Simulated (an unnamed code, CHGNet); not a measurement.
For corundum In2O3 (high-pressure phase), the machine-learned potential CHGNet-r²SCAN (trained on r²SCAN data) gives:

lattice parameter a: 5.514 Å
lattice parameter c: 14.611 Å

Question: What does r²SCAN+rVV10 in the unnamed code (PAW) give for the same quantities?

Answer: 
- lattice constant a: 5.499 Å (shrinks by 0.3 %)
- lattice parameter c: 14.490 Å (shrinks by 0.8 %)

Changes are worked out from the printed values.

Unless a cell is named, each level is at its own relaxed cell (CHGNet-r²SCAN 12.82, r²SCAN+rVV10 12.65 Å³/atom).

The unnamed code's density-functional and Hartree–Fock values are scalar-relativistic unless marked +SOC, with PAW data made under PBE.

The unnamed code is an electronic-structure program.
